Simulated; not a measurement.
**Several settings converged on a (110) slab of CsO2 (cut from a parent of space group no. 139; 12 atoms in the cell)**

```yaml
crystal:
  lattice:
    - [4.77701, 0.00000, 0.00000]
    - [-4.01346, 4.71560, 0.00000]
    - [0.00000, 0.00000, 23.28838]
  atoms:
    - { symbol: Cs, position: [0.00000, 0.50000, 0.30058] }
    - { symbol: Cs, position: [0.00000, 0.00000, 0.43352] }
    - { symbol: Cs, position: [0.00000, 0.50000, 0.56647] }
    - { symbol: Cs, position: [0.00000, 0.00000, 0.69942] }
    - { symbol: O, position: [0.81532, 0.90766, 0.30058] }
    - { symbol: O, position: [0.18468, 0.09234, 0.30058] }
    - { symbol: O, position: [0.81532, 0.40766, 0.43352] }
    - { symbol: O, position: [0.18468, 0.59234, 0.43352] }
    - { symbol: O, position: [0.81532, 0.90766, 0.56647] }
    - { symbol: O, position: [0.18468, 0.09234, 0.56647] }
    - { symbol: O, position: [0.81532, 0.40766, 0.69942] }
    - { symbol: O, position: [0.18468, 0.59234, 0.69942] }
```

Base method: PBEsol, default PAW files made with PBE (plane waves).

Base settings: basis.ecutwfc = 30.9 Ry; kpoints.mp_grid.grid = 4 4 1; hamiltonian.xc = pbesol; hamiltonian.pseudopotentials = {kind: paw} (the program's default PAW files); scf.occupations.method = fermi_dirac; scf.occupations.width = 0.0073 Ry.

The count of work is k-points × plane waves × bands × iterations; it is no time. Core times come from one kind of shared machine, to one figure; runs under 30 s give none.

**The vacuum**

The mesh stays at the base's, so the ladder's end is converged at best in this setting alone.

Only quantities that move along the ladder and can be compared are tabulated.

```tsv
vacuum between outermost atoms (Å)	free energy less the last step's (meV/atom)	largest difference of a force vector from the last step's (eV/Å)	count of work / last
3.0	-25.89	0.168	0.25
4.0	-9.74	0.114	0.30
5.0	-2.38	0.029	0.33
6.0	-0.60	0.007	0.35
7.0	-0.15	0.002	0.37
8.0	0.03	0.000	0.40
10.0	-0.04	0.000	0.44
12.0	-0.01	0.000	0.49
14.0	0.02	0.000	0.53
17.0	-0.03	0.000	0.67
20.0	0.01	0.000	0.74
25.0	0.01	0.000	0.78
30.0	0.00	0.000	1.0
```

Smallest vacuum between outermost atoms (Å) that holds the free energy within 0.5 meV/atom of the last step, with all finer ones: 7.0, at 0.37 of the last step's count of work; the step before is off by 0.60 meV/atom.

Smallest vacuum between outermost atoms (Å) that holds the forces within 0.01 eV/Å of the last step, with all finer ones: 6.0, at 0.35 of the last step's count of work; the step before is off by 0.029 eV/Å.

**The k-point mesh**

Only quantities that move along the ladder and can be compared are tabulated.

```csv
kpoints.mp_grid.grid,free energy less the last step's (meV/atom),largest difference of a force vector from the last step's (eV/Å),count of work / last,core time / last (rough)
2 2 1,-1.94,0.010,0.023,–
3 3 1,1.57,0.003,0.028,–
4 4 1,-0.22,0.001,0.049,–
5 5 1,0.05,0.000,0.062,–
6 6 1,0.00,0.000,0.090,–
7 7 1,0.00,0.000,0.12,0.1
8 8 1,0.01,0.000,0.15,0.1
9 9 1,0.01,0.000,0.17,0.2
11 11 1,0.01,0.000,0.25,0.2
12 12 1,0.00,0.000,0.30,0.3
15 15 1,0.01,0.000,0.44,0.4
17 17 1,0.00,0.000,0.62,0.7
20 20 1,0.01,0.000,0.86,0.9
23 23 1,0.00,0.000,1.0,1
```

Coarsest kpoints.mp_grid.grid that holds the forces within 0.005 eV/Å of the last step, with all finer ones: 3 3 1, at 0.028 of the last step's count of work; the step before is off by 0.010 eV/Å.

Coarsest kpoints.mp_grid.grid that holds the free energy within 1 meV/atom of the last step, with all finer ones: 4 4 1, at 0.049 of the last step's count of work; the step before is off by 1.6 meV/atom.

**The plane-wave cutoff**

The mesh stays at the base's, so the ladder's end is converged at best in this setting alone.

Only quantities that move along the ladder and can be compared are tabulated.

| basis.ecutwfc | free energy less the last step's (meV/atom) | largest difference of a force vector from the last step's (eV/Å) | count of work / last |
|---|---|---|---|
| 15.4 Ry | 3624.83 | 1.763 | 0.15 |
| 18.4 Ry | 1295.01 | 1.624 | 0.18 |
| 21.7 Ry | 365.16 | 0.530 | 0.23 |
| 26.1 Ry | 56.61 | 0.063 | 0.28 |
| 30.9 Ry | 5.62 | 0.011 | 0.35 |
| 37.1 Ry | 1.06 | 0.006 | 0.47 |
| 46.3 Ry | 0.43 | 0.004 | 0.65 |
| 61.7 Ry | 0.00 | 0.000 | 1.0 |

Coarsest basis.ecutwfc that holds the forces within 0.02 eV/Å of the last step, with all finer ones: 30.9 Ry, at 0.35 of the last step's count of work; the step before is off by 0.063 eV/Å.

Coarsest basis.ecutwfc that holds the free energy within 5 meV/atom of the last step, with all finer ones: 37.1 Ry; the step before is off by 5.6 meV/atom.

On the base run: the starting cell comes from a database of computed structures (which also holds hypothetical and non-ambient phases and stackings), without a prior relaxation at this level. The slab is cut from that crystal, and its faces are unrelaxed. Its lattice was rescaled by up to half a per cent. Spin polarisation is off, though CsO2 is a superoxide whose O2⁻ ions each carry an unpaired electron, in the bulk as well as at the faces. All runs thus describe a non-magnetic state, not the magnetic ground state, and the missing gap belongs to that state.

Keys are those of the program.
